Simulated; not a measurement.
Consider AlSb in the zinc blende structure (space group F-43m, No. 216; a = 6.157 Å). Axes: x, y, z lie along the cube axes.

Modification: uniaxial stress, 2 GPa compression along z; all other stress components relax to zero.

Levels (PAW, earlier PAW set): PBEsol (420 eV, scalar-relativistic without spin-orbit coupling); r2SCAN (500 eV, scalar-relativistic without spin-orbit coupling); HSE06 (420 eV, no SOC); PBEsol+SOC (420 eV, with spin-orbit coupling); HSE06+SOC (420 eV, noncollinear with spin-orbit coupling).

One geometry, relaxed with PBEsol, under each level:

The valence-band top lists the three highest levels at Γ (Kramers pairs under SOC), from the VBM.

```json
[
 {"level": "PBEsol", "band gap": "0.72 eV", "lowest conduction level above the VBM at special points": "M 0.78 eV; X 1.05 eV; N 1.09 eV; S 1.13 eV", "valence-band top at Γ": "0.00, -0.26, -0.26 eV", "electron mass": "0.94 mₑ along k, 0.22 mₑ across (off the special points)", "hole mass": "0.087 mₑ along z, 0.32 mₑ across (at Γ)", "pressure": "0.67 GPa"},
 {"level": "r2SCAN", "band gap": "1.04 eV", "lowest conduction level above the VBM at special points": "M 1.11 eV; X 1.42 eV; N 1.52 eV; S 1.46 eV", "valence-band top at Γ": "–", "electron mass": "0.88 mₑ along k, 0.22 mₑ across (off the special points)", "hole mass": "0.11 mₑ along z, 0.32 mₑ across (at Γ)", "pressure": "1.28 GPa"},
 {"level": "HSE06", "band gap": "1.30 eV", "lowest conduction level above the VBM at special points": "M 1.39 eV; X 1.68 eV; N 1.77 eV; Γ 2.23 eV", "valence-band top at Γ": "–", "electron mass": "–", "hole mass": "–", "pressure": "–"},
 {"level": "PBEsol+SOC", "band gap": "0.57 eV", "lowest conduction level above the VBM at special points": "M 0.63 eV; X 0.90 eV; N 0.95 eV; S 0.97 eV", "valence-band top at Γ": "0.00, -0.19, -0.81 eV", "electron mass": "0.94 mₑ along k, 0.22 mₑ across (off the special points)", "hole mass": "0.090 mₑ along z, 0.22 mₑ across (at Γ)", "pressure": "0.66 GPa"},
 {"level": "HSE06+SOC", "band gap": "1.14 eV", "lowest conduction level above the VBM at special points": "M 1.23 eV; X 1.52 eV; N 1.61 eV; Γ 2.07 eV", "valence-band top at Γ": "0.00, -0.21, -0.86 eV", "electron mass": "–", "hole mass": "–", "pressure": "–"}
]
```

Single points use the geometry relaxed with PBEsol. Their cutoffs differ, which shifts pressures a little. The hybrid gap comes from the SCF mesh plus the semilocal run's edge points and a few special points and is an upper bound. The spin-orbit shifts are approximate. Spin-orbit coupling, missing from the scalar runs, can matter with Sb. Load acts through the strain it causes; cell and atoms are relaxed under it. Masses are band curvatures over ±0.01 Å⁻¹ around the edge. Along k means along the line from Γ to the band edge. Stability under load was not tested beyond the relaxation. Labels are those of the standard path for the cell's own space group.
